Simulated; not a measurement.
**The (0001) surface of wurtzite AlN, from a spin-polarised start, Al-terminated, 2x2 Al vacancy (bottom of the slab: 3 H on 4 bottom sites)**

Method: PBE (plane waves to 420 eV, PAW).

Set-up: 42 atoms, 11.7 Å thick at the start with caps and adatoms (thin: gaps and levels are the slab's own); mesh 4x4x1; 0.025 eV smearing; dipole correction on; 8 atoms held, the rest relaxed; held to the start's symmetry, so lower structures may exist; spin-polarised from one start with parallel moments (other orders not tried), no spin-orbit, no U. The starting moment vanished. It is one candidate, not shown to be the stable structure of the face.

| Quantity | Value |
|---|---|
| gap of the slab on its k-mesh | 0.95 eV |
| highest filled level below the top vacuum level | 3.57 eV |
| energy released by relaxation | 2.62 eV |
| magnetic moment of the cell | 0.00 μB |
| cost | around 10 core-minutes (rough) |
